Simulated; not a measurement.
A periodic model of liquid or glassy (it is in mid-quench) silicon nitride (Si30N40): The frame is taken from the quench, at a set temperature of 1485 K (mean kinetic temperature of the ramp that ends there 1856 K), run with the CHGNet potential and a short-range wall. N atoms were pushed apart under 1.9 Å during the dynamics, to hinder bonds among them. The volume is set by the preparation, not predicted. It is a model cell: composition and starting density were chosen by hand, and all elements were melted together. The stretch lasted under a few ps.

```
CELL_PARAMETERS angstrom
      9.11400     0.00000     0.00000
      0.00000     9.11400     0.00000
      0.00000     0.00000     9.11400
ATOMIC_POSITIONS crystal
  Si 0.87702 0.39667 0.74605
  Si 0.67309 0.23410 0.56688
  Si 0.82576 0.44791 0.11304
  Si 0.09583 0.88766 0.90656
  Si 0.32089 0.63828 0.86519
  Si 0.83905 0.06652 0.35046
  Si 0.19221 0.38565 0.71689
  Si 0.87892 0.97169 0.64922
  Si 0.06026 0.67860 0.66985
  Si 0.29461 0.41153 0.11733
  Si 0.10672 0.66554 0.11310
  Si 0.71249 0.78923 0.45287
  Si 0.02274 0.83932 0.40466
  Si 0.56518 0.25038 0.22995
  Si 0.83023 0.92448 0.13471
  Si 0.51318 0.00861 0.03242
  Si 0.39909 0.71182 0.54655
  Si 0.42585 0.12553 0.70988
  Si 0.02780 0.25520 0.22207
  Si 0.85254 0.50612 0.44459
  Si 0.84074 0.69792 0.90708
  Si 0.58188 0.55484 0.29896
  Si 0.56975 0.59426 0.01307
  Si 0.28641 0.22400 0.42571
  Si 0.65159 0.21566 0.86067
  Si 0.19870 0.00157 0.18593
  Si 0.49299 0.85078 0.24171
  Si 0.57711 0.82183 0.75884
  Si 0.12188 0.20164 0.92967
  Si 0.23492 0.54171 0.40642
  N  0.39678 0.49477 0.98407
  N  0.90838 0.86732 0.98681
  N  0.76304 0.37600 0.91047
  N  0.20608 0.72233 0.47398
  N  0.64017 0.94876 0.15407
  N  0.37808 0.08661 0.52334
  N  0.93057 0.60411 0.05017
  N  0.98431 0.65025 0.47958
  N  0.38418 0.31093 0.26065
  N  0.79905 0.39951 0.56478
  N  0.48618 0.95675 0.83487
  N  0.90577 0.59625 0.76192
  N  0.43922 0.71482 0.71833
  N  0.21912 0.36859 0.52275
  N  0.19638 0.56470 0.73958
  N  0.15834 0.12773 0.33002
  N  0.43592 0.55106 0.44107
  N  0.65839 0.71239 0.89611
  N  0.13151 0.30531 0.06997
  N  0.65368 0.16221 0.38822
  N  0.15846 0.03591 0.00539
  N  0.02659 0.30361 0.78313
  N  0.71431 0.62216 0.38916
  N  0.82920 0.87497 0.32966
  N  0.18502 0.54624 0.22016
  N  0.71540 0.86390 0.62697
  N  0.50406 0.67039 0.17378
  N  0.01272 0.86884 0.73365
  N  0.19540 0.73876 0.95998
  N  0.37942 0.95011 0.15060
  N  0.10471 0.81658 0.21284
  N  0.51513 0.83118 0.43324
  N  0.92198 0.40475 0.26450
  N  0.98740 0.03441 0.51380
  N  0.65092 0.41828 0.19641
  N  0.76960 0.11298 0.70961
  N  0.29253 0.21344 0.81549
  N  0.55647 0.26668 0.70658
  N  0.55916 0.20022 0.04371
  N  0.89656 0.11943 0.17432
```

Level of theory: PBE, scalar-relativistic without spin-orbit coupling (plane waves to 420 eV, PAW). Sampling: the zone centre alone; Fermi-Dirac width 0.1 eV; no spin polarisation.

**Question.** What static pressure (without the ions' kinetic part) does the frame have on this sampling and cutoff?

**Answer.** 2.37 GPa

**Question.** Predict the force on each atom.

**Answer.** 
```
atom     Fx     Fy     Fz
----  -----  -----  -----
Si1   -2.04   3.36   1.71
Si2    2.59  -0.33   0.40
Si3    0.42   0.54  -2.91
Si4   -2.86   0.53   0.76
Si5   -1.07  -1.64  -2.08
Si6   -0.76   2.69   2.63
Si7    0.72  -5.36  -1.75
Si8   -1.64   0.27   2.14
Si9   -2.77  -0.12  -2.31
Si10  -2.00  -0.80   2.48
Si11  -2.34   0.67  -0.29
Si12  -3.72   1.56   1.45
Si13   2.37  -2.97  -0.91
Si14  -0.27   0.40  -0.46
Si15  -1.22   1.94   1.08
Si16  -0.58   2.43  -2.43
Si17  -1.22   0.20  -7.43
Si18  -3.18  -0.17  -2.03
Si19   0.76  -1.26   0.29
Si20   3.41   4.59  -5.58
Si21   3.37  -0.63   0.20
Si22  -6.42   0.23   2.21
Si23  -1.42  -1.55   1.17
Si24   2.33  -1.93   1.00
Si25   2.55   1.90   1.64
Si26  -0.09  -2.60   0.67
Si27   2.85  -2.73   3.62
Si28   3.95   0.09  -0.20
Si29   3.11  -0.26  -5.95
Si30   1.83   0.12   0.50
N31    1.01   2.36  -3.26
N32    0.42  -0.80  -3.17
N33   -0.06  -0.57   0.72
N34    3.96   1.64   3.11
N35    1.36  -1.97  -1.01
N36   -0.01   1.90   2.01
N37   -1.94  -1.97   1.37
N38   -3.03  -0.75   1.24
N39    0.59  -0.63   0.04
N40   -2.04  -6.14   5.30
N41   -0.43   5.38   2.48
N42    0.69  -0.08  -0.73
N43   -1.76  -2.00   2.94
N44   -1.67   1.94  -0.57
N45    1.29   0.77   0.98
N46   -1.57   0.61  -4.15
N47   -0.80  -0.25  -0.77
N48   -1.82  -0.43   0.75
N49    1.12   3.14   2.90
N50    2.12   0.20  -0.26
N51   -1.72  -0.66  -2.20
N52    2.70  -1.27   0.66
N53    3.48  -1.45   1.00
N54    1.53   0.74  -0.47
N55    3.38  -3.45   0.76
N56    1.08  -1.78  -0.09
N57    1.37   0.86  -0.85
N58    3.25  -1.74   1.16
N59    0.95  -0.05  -0.22
N60   -3.19   2.02  -0.28
N61   -0.95   6.11   4.12
N62    0.92  -0.01  -1.23
N63    0.67  -0.81   3.55
N64   -2.29  -1.62  -4.15
N65    0.40   0.60  -1.27
N66    0.01   2.78   1.18
N67   -2.72   2.37  -0.21
N68   -2.26   0.55   0.60
N69   -0.16  -2.83  -2.72
N70   -0.54  -1.88   1.11
```
(forces in eV/Å)
